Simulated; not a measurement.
Run on a (001) slab of Cd (cut from a parent of space group no. 194; 4 atoms in the cell): self-consistent single point.

Method: PBE, PAW files (plane waves).

The change in words: vacuum of 8 angstrom (first run: 14 Å); efield.axis: default → 3; efield.dipole_correction: default → true. Reference geometry:
```
Cd
1.0
    2.95847     0.00000     0.00000
   -1.47924     2.56211     0.00000
    0.00000     0.00000    22.82890
Cd
4
Direct
  0.34081   0.67420   0.30577
  0.66956   0.34078   0.43421
  0.33082   0.66181   0.56558
  0.65882   0.32321   0.69443
```

Reference input (self-consistent single point, DFT, PBE, plane waves, PAW files): kpoints.mp_grid.grid = 7 7 1; hamiltonian.xc = pbe; hamiltonian.pseudopotentials = {kind: paw} (the program's default PAW files); scf.occupations.method = gaussian; scf.occupations.width = 0.0073 Ry. This run's input differs from it in these lines:

Input:
```diff
@@ -5,8 +5,8 @@
     - [-1.479235, 2.562110, 0.000000]
-    - [0.000000, 0.000000, 22.828900]
+    - [0.000000, 0.000000, 16.872749]
   atoms:
-    - { symbol: Cd, position: [0.340808, 0.674202, 0.305767] }
-    - { symbol: Cd, position: [0.669558, 0.340781, 0.434214] }
-    - { symbol: Cd, position: [0.330819, 0.661808, 0.565584] }
-    - { symbol: Cd, position: [0.658815, 0.323208, 0.694430] }
+    - { symbol: Cd, position: [0.340808, 0.674202, 0.237069] }
+    - { symbol: Cd, position: [0.669558, 0.340781, 0.410858] }
+    - { symbol: Cd, position: [0.330819, 0.661808, 0.588602] }
+    - { symbol: Cd, position: [0.658815, 0.323208, 0.762931] }
 kpoints:
@@ -16,2 +16,5 @@
   pseudopotentials: { paw: { folder: ./paw }, kind: paw }
+efield:
+  axis: 3
+  dipole_correction: true
 scf:
@@ -21,3 +24,2 @@
   eigenvalues: true
-  stress: true
```

Output (repeated stretches shortened):

```
SCF iter   1: F=—  HF=-33018.129658 eV  |F-HF|=—  |Δ(HF+E_count)|=         —  Δρ=2.35e-2  dr2=8.88e-1  ethr=1.10e-3  p=-0.000 e·Å  D=-7.13e-7 V/Å  ΔV_dip=0.00 eV  dr2_dipole=4.26e-6  V_vac-E_F(+/−)=3.86/3.86 eV  ⟨swp⟩=1.5  Hψ=5697  notcnv=0
all-band conjugate gradients solve this SCF's bands
efield: sawtooth ramp at fractional position 0.9500 (placed from the atoms, in the widest stretch of the axis that holds none …
   [... lines left out ...]
WARN: efield: at this solve's end the planar-averaged density reaches 7.02e-3 e/Å³ inside the ramp window [0.8907, 0.1093] (bound 1e-5 e/Å³) …
SCF 1 converged in 9 iterations: F = -33017.922679 eV  dr2 = 1.32e-8
Free energy (F): -33017.922679 eV
Internal energy: -33017.918376 eV  (E = F + TS)
E sigma→0 (E₀):  -33017.920527 eV
Entropy (-TS):   -0.004303 eV (-1.076 meV/atom)
Fermi energy:    8.521060 eV
Dipole field:    D = 0.000298 V/Å  (p = 0.000211 e·Å, saw-weighted, corrected)
Work function:   Φ+ = withheld (plateau slope 6.3e-1 eV/Å)   Φ− = withheld (plateau slope 6.3e-1 eV/Å)
Levels:          The Fermi level and band energies are counted from a zero that moves with the ramp; work functions are not
Vacuum region:   at the solve's end the planar-averaged density reaches 7.02e-3 e/Å³ inside the ramp window [0.8907, 0.1093] (bound 1e-5 e/Å³)
--- Forces (eV/Å), atoms counted from 1 ---
  atom   1  Cd    -0.00217768    -0.00103884     0.14060986
  atom   2  Cd     0.00189358    -0.00390151    -0.09121823
  atom   3  Cd    -0.00100341     0.00185104     0.09976750
  atom   4  Cd     0.00128745     0.00308934    -0.14917227
```

The run converged in 9 iterations. Against the reference run the free energy goes down by 1.2 meV/atom and the largest force hardly changes (0.154 to 0.149 eV/Å).

The starting cell comes from a database of computed structures (which also holds hypothetical and non-ambient phases and stackings), without a prior relaxation at this level. The slab is cut from that crystal, and its faces are unrelaxed. Its atoms were displaced at random.
